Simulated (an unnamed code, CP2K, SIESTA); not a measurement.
Code comparison for Cl (P1, 4 atoms in the cell)

Band-structure calculation.

```
CELL_PARAMETERS angstrom
      2.24000    -3.12000     0.00000
      2.24000     3.12000     0.00000
      0.00000     0.00000     8.26000
ATOMIC_POSITIONS crystal
  Cl 0.87731 0.88016 0.89943
  Cl 0.62048 0.61789 0.39772
  Cl 0.38146 0.37820 0.60284
  Cl 0.12075 0.12376 0.10000
```

Shared settings, as the unnamed code writes them: kpoints.mp_grid.grid = 7 7 3; scf.occupations.method = fermi_dirac; scf.occupations.width = 0.02 eV. Potentials and cutoffs stand in the table.

| code | model | gap along the path (eV) | smallest direct gap (eV) | cutoff |
|---|---|---|---|---|
| SIESTA | GGA PBE, numerical atomic orbitals TZP, PseudoDojo PBE standard norm-conserving potentials (rewritten from UPF to PSML) | 2.55 | 2.56 | grid 300 Ry |
| unnamed code | PBE, default PAW files | 2.54 | 2.56 | default |
| CP2K | PBE, GPW, DZVP-MOLOPT-SR-GTH basis, GTH-PBE potentials (GTH_POTENTIALS) | 2.45 | 2.46 | grid 400 Ry |

The spread over the programs that give each value: gap along the path within 0.10 eV; smallest direct gap within 0.10 eV.

SIESTA and CP2K use small atom-centred bases, whose incompleteness enters pressures, forces and empty levels differently from a plane-wave cutoff.

The starting cell has typed, rounded lattice constants, without a prior relaxation at this level. Its atoms were displaced at random from the sites of space group no. 64.

Keys are those of the unnamed code.
